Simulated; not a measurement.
Take NiSi2 (space group Fm-3m, No. 225; non-magnetic) as the base.

```xyz
3
Lattice="0.0000 2.6935 2.6935 2.6935 0.0000 2.6935 2.6935 2.6935 0.0000" Properties=species:S:1:pos:R:3 pbc="T T T"
Ni     0.0000     0.0000     0.0000
Si     1.3467     1.3467     1.3467
Si     4.0402     4.0402     4.0402
```

Cartesian axes are those of the cell as printed.

Level of theory: DFT with r2SCAN, PAW potentials and a 500 eV plane-wave cutoff, scalar-relativistic without spin-orbit coupling.

Free-standing slabs (3 atom(s) a layer) normal to [111] with 15 Å of vacuum; in-plane cell held at bulk.

One change was made to it. Results:

```tsv
quantity	base	after
shortest interatomic distance	2.333 Å	2.264 Å
band gap	zero	zero
```

### Question
What was done to the base?
(A) 4 layers
(B) 1 layer
(C) 3 layers
(D) 5 layers

### Answer
B, 1 layer. For comparison, the shortest interatomic distance in the other runs: 5 layers gives 2.283 Å; 4 layers gives 2.281 Å; 3 layers gives 2.289 Å.

No phonon test of stability was made. Seeded moments were not kept for the base. All final runs are without spin polarisation.
